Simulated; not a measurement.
Consider a 40-atom cell of (Li,Na)NbO3 started in the LiNbO3 type structure, site fractions Li 0.250, Na 0.750, short-range order +0.11 in the first shell of the mixed sites (0 is random, a negative value favours unlike neighbours), space group Cc at the end. Its start:

```yaml
crystal:
  lattice:
    - [-0.00044, -6.34990, -4.70132]
    - [-5.49939, 3.17457, -4.70132]
    - [5.49749, 3.17398, -4.69949]
  atoms:
    - { symbol: Na, position: [0.76497, 0.76038, 0.26552] }
    - { symbol: Na, position: [0.76542, 0.26463, 0.76245] }
    - { symbol: Li, position: [0.29476, 0.79465, 0.79136] }
    - { symbol: Na, position: [0.26168, 0.26731, 0.26368] }
    - { symbol: Na, position: [0.26038, 0.26497, 0.76552] }
    - { symbol: Li, position: [0.29465, 0.79476, 0.29136] }
    - { symbol: Na, position: [0.76463, 0.26542, 0.26245] }
    - { symbol: Na, position: [0.76731, 0.76168, 0.76368] }
    - { symbol: Nb, position: [0.49555, 0.50337, 0.00244] }
    - { symbol: Nb, position: [0.50080, 0.00166, 0.50388] }
    - { symbol: Nb, position: [0.99954, 0.50152, 0.49496] }
    - { symbol: Nb, position: [0.00583, 0.99436, 0.00124] }
    - { symbol: Nb, position: [0.00337, 0.99555, 0.50244] }
    - { symbol: Nb, position: [0.00152, 0.49954, 0.99496] }
    - { symbol: Nb, position: [0.50166, 0.00080, 0.00388] }
    - { symbol: Nb, position: [0.49436, 0.50583, 0.50124] }
    - { symbol: O, position: [0.73490, 0.01758, 0.44456] }
    - { symbol: O, position: [0.73156, 0.51934, 0.94582] }
    - { symbol: O, position: [0.23927, 0.01233, 0.93571] }
    - { symbol: O, position: [0.23338, 0.52364, 0.43740] }
    - { symbol: O, position: [0.93965, 0.73512, 0.51309] }
    - { symbol: O, position: [0.94967, 0.23001, 0.01538] }
    - { symbol: O, position: [0.43539, 0.73775, 0.02715] }
    - { symbol: O, position: [0.44268, 0.23622, 0.52380] }
    - { symbol: O, position: [0.03443, 0.93755, 0.23492] }
    - { symbol: O, position: [0.01282, 0.44378, 0.73105] }
    - { symbol: O, position: [0.51820, 0.93775, 0.73862] }
    - { symbol: O, position: [0.51391, 0.44343, 0.23538] }
    - { symbol: O, position: [0.01934, 0.23156, 0.44582] }
    - { symbol: O, position: [0.02364, 0.73338, 0.93740] }
    - { symbol: O, position: [0.51758, 0.23490, 0.94456] }
    - { symbol: O, position: [0.51233, 0.73927, 0.43571] }
    - { symbol: O, position: [0.23775, 0.93539, 0.52715] }
    - { symbol: O, position: [0.23512, 0.43965, 0.01309] }
    - { symbol: O, position: [0.73622, 0.94268, 0.02380] }
    - { symbol: O, position: [0.73001, 0.44967, 0.51538] }
    - { symbol: O, position: [0.94343, 0.01391, 0.73538] }
    - { symbol: O, position: [0.94378, 0.51282, 0.23105] }
    - { symbol: O, position: [0.43775, 0.01820, 0.23862] }
    - { symbol: O, position: [0.43755, 0.53443, 0.73492] }
```

The numbers are results of PBE (plane waves to 420 eV, PAW), not measurements. Spin–orbit coupling is left out; the runs are not spin-polarised; PBE gaps are too small against experiment. Its k-point mesh 3×3×3, Fermi–Dirac width 0.01 eV.

Q: Predict the alloy's volume, bond lengths and gap.

A: 
* **volume per atom**: 12.16 Å³
* **Na–Nb bonds**: 3.414 Å on average, from 3.272 to 3.623 (48)
* **Nb–O bonds**: 2.021 Å on average, from 1.875 to 2.187 (48)
* **Na–O bonds**: 2.465 Å on average, from 2.372 to 2.649 (36)
* **Li–Nb bonds**: 3.189 Å on average, from 2.927 to 3.442 (10)
* **PBE gap over the mesh and listed points off it**: 2.96 eV
